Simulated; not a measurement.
Ni3Si (Pm-3m), PBE, DFPT electron-phonon coupling, linearised Boltzmann equation run with an electronic-structure code: Condition of this run: functional PBE, cell relaxed with it. phonon-limited resistivity 40.2 μΩ·cm at 300 K, 47.8 μΩ·cm at 400 K.

**Question.** What is the classical skin depth at 10 GHz (nonmagnetic, μ₀ = 1.257×10⁻⁶ H/m)?

**Answer.** δ = √(ρ/(π f μ₀)) = 3190 nm.

**Question.** What temperature coefficient of resistance follows, and how does it compare with 1/T?

**Answer.** (ρ₄₀₀ − ρ₃₀₀)/(100 K × ρ₃₀₀) = 1.89×10⁻³ K⁻¹, against 1/T = 3.33×10⁻³ K⁻¹ for a resistivity proportional to T. It lies lower, likely because thermal smearing samples bands that change quickly near the Fermi level.

A metal at this level (no band gap). Only scattering by harmonic phonons is included (no impurities, grain boundaries, electron-electron scattering or thermal expansion). Spin-orbit coupling is left out. The Drude weight is small for a metal (squared plasma energy 3.3 eV²), though the density of states at the Fermi level is not (1.2 per eV, spin and cell): the electrons there are slow on average. The run warned that the eigensolver left some states short of its tolerance. Halving the electron mesh (24x24x24) moves the resistivity by up to 8 % at 300 K. Smearing 0.20 eV; phonons on a 4x4x4 q mesh, which this run doesn't test.

Computed structure with no diffraction record at hand here (it may be known, metastable or hypothetical): Ni3Si (Pm-3m). Treated as nonmagnetic (a ferromagnetic start lost its moment, other orders weren't tried): Ni3Si (Pm-3m).
